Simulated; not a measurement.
Input:

```
CELL_PARAMETERS angstrom
      3.58478     0.00000     0.00000
     -1.79239     3.10451     0.00000
      0.00000     0.00000     5.81607
ATOMIC_POSITIONS crystal
  Hf 0.00000 0.00000 0.00000
  S  0.33333 0.66667 0.24965
  S  0.66667 0.33333 0.75035
```

No spin polarisation.

Computed with PBEsol-D3(BJ), scalar-relativistic without spin-orbit coupling. k-mesh 11×11×6 (Γ-centred); smearing 0.05 eV (Fermi–Dirac).

Question: What is the computed electron mass (principal values)?

Answer: 0.23, 0.83, 2.7 mₑ (at L).

Question: Estimate the width of the top valence band.

Answer: 2.08 eV.

Question: What gap character does the calculation give?

Answer: Indirect, K–Γ (87 % along) → L.

Question: What is the computed smallest direct gap?

Answer: 1.75 eV.

Spin-orbit coupling, missing from the scalar runs, can matter with Hf. Load acts through the strain it causes; cell and atoms are relaxed under it. Effective masses come from finite differences of ±0.01 Å⁻¹. Stability against distortions was not tested. The cell was made from HfS2 in the CdI2 type structure (space group P-3m1, No. 164; layered, stacked along the Cartesian z axis) by this change: pressure −2 GPa.
